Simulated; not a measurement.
Ta on the Si site (Ta_Si) (alpha quartz host)

Calculation: PBE, PAW (plane waves to 420 eV). A 2×2×2 supercell of 72 sites was used; the energies come from a 2×2×2 Γ-centred sampling of its zone. Site at the start: the Si site. Energies of charged states are corrected for periodic images (point charge plus alignment at distant sites). Dielectric constants: PBE linear response of the host. Host gap at this level: 5.68 eV. A cell of this size leaves errors of a few tenths of an eV. The semilocal functional narrows the gap, so deep levels can fall outside it. Spin–orbit coupling is left out, which matters for these heavy elements. Each state is the lowest found from its start.

Formation energies E_f are given with the Fermi level at the valence-band maximum. Chemical conditions: O-rich (Δμ(Si) = -8.33 eV, Δμ(Ta) = -9.90 eV, bounded by Ta2O5 (C2/c); only phases computed here count, gases as isolated molecules at 0 K); Si-rich (Δμ(Si) = 0.00 eV, Δμ(Ta) = -1.43 eV, bounded by TaSi2 (P6_422); only phases computed here count, gases as isolated molecules at 0 K). Reference phases: Si: silicon, Ta: bcc Ta.

```tsv
charge	moment (μB)	point group	largest move off a lattice site (Å)	image correction with alignment (eV)	E_f, O-rich (eV)	E_f, Si-rich (eV)
+1	not spin-polarised	C2	0.29	0.65	-0.09	-0.23
0	1.0	C2	0.52	0.00	4.22	4.08
−1†	not spin-polarised	–	0.79	0.15	–	–
```

† Not settled in this cell, so no level is given: charge −1: level within 0.1 eV of a band edge or past it.

Point groups are those of the whole cell at tolerances of 0.03 and 0.1 Å ("near" where only the looser one holds); none is given for unsettled states.

Transition levels above the valence-band maximum: ε(+1/0) = 4.31 eV. On the lower envelope of the bound states, inside the gap: (+1/0) at 4.31 eV.

Flagged in the runs: a doubtful potential alignment, a host whose relaxation on this sampling wasn't shown to rest, a strain field that reaches the edge of the cell.

All states together cost roughly 80 core-minutes.
